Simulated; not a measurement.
Results of PBE-D3(BJ) (PAW) for PbI₂ (R-3m, No. 166).

Q: Estimate the interlayer binding energy, layer repeat distance and gap between the layers that the calculation returns.

A: 
- interlayer binding energy: 12.2 meV/Å²
- layer repeat distance: 7.052 Å
- gap between the layers: 3.266 Å

Spin–orbit coupling is not included; it can shift volumes and moduli of such heavy elements.
